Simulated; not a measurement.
We consider wurtzite ZnTe (metastable phase), described by PBE+SOC (plane waves, PAW).

Settings: plane-wave cutoff 520 eV, 12×12×6 k mesh (along the axes of the cell as run), Fermi–Dirac smearing 0.01 eV, PAW data made under PBE.

Response to compression and expansion:

Shape and atoms are relaxed at each volume.

```tsv
V (Å³/atom)	P (GPa)	direct gap at Γ (eV)	c (Å)	a (Å)
28.383	1.88	0.999	7.088	4.301
28.974	0.88	0.905	7.134	4.331
29.566	-0.02	0.815	7.177	4.362
30.157	-0.82	0.725	7.225	4.391
30.748	-1.53	0.643	7.267	4.421
```

A straight line through the gaps at Γ against ln V gives a volume deformation potential dE_g(Γ)/d ln V of -4.5 eV: the gap at Γ widens under compression.

Note: the volume lies 7 % above that of the published cell.

The program is a code for electronic structure.
